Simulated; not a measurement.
# ZnSnP2, response to strain

Take ZnSnP$_{2}$ in the chalcopyrite structure (space group I-42d, No. 122) as the base.

```
ZnSnP2
1.0
   -2.82516     2.82516     5.66269
    2.82516    -2.82516     5.66269
    2.82516     2.82516    -5.66269
Zn Sn P
2 2 4
Direct
  0.75000   0.25000   0.50000
  0.00000   0.00000   0.00000
  0.25000   0.75000   0.50000
  0.50000   0.50000   0.00000
  0.10325   0.12500   0.47825
  0.64675   0.62500   0.52175
  0.37500   0.89675   0.02175
  0.87500   0.35325   0.97825
```

Cartesian axes are those of the cell as printed.

Strains are applied to the cell and any free atomic positions relax.

The values are results of r2SCAN (plane waves to 500 eV, PAW, no spin-orbit coupling), not measurements.

Candidates:
(a) isotropic strain −2.83 %
(b) uniaxial strain ε_zz = −5.79 %
(c) tensor shear ε_yz = +2.44 %

Notes on the quantities. energy relative to the base: free energy F.

Problem. Order them by energy relative to the base, highest first.

Solution. (a) isotropic strain −2.83 % (+41 meV/atom), (b) uniaxial strain ε_zz = −5.79 % (+28 meV/atom), (c) tensor shear ε_yz = +2.44 % (+9.6 meV/atom)

Stability against distortions was not tested.

The program is an electronic-structure code.
